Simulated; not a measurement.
Bulk modulus of AlP (model structure, within 0.1 Å of Fm-3m, No. 225, 8 atoms in the cell) at several levels of theory

No measured value is used here.

| level (code) | value (GPa) | cell (Å³/atom) |
|---|---|---|
| LDA | 111 | 15.66 |
| PBE | 102 | 16.30 |
| PBEsol | (withheld) | 15.94 |

Q: Complete the blanks.

A: 
- PBEsol, value (GPa): 109

LDA, PBE, PBEsol: the bulk modulus is −V dP/dV from two relaxed cells at ±2 % in volume. Each level is taken at its own relaxed cell. The program's density-functional and Hartree–Fock values are scalar-relativistic unless marked +SOC, with PAW data made under PBE.

A model structure was made by putting elements into a prototype or built by hand; it is no filed structure, need not be a known phase, and can be a saddle point held by its symmetry.
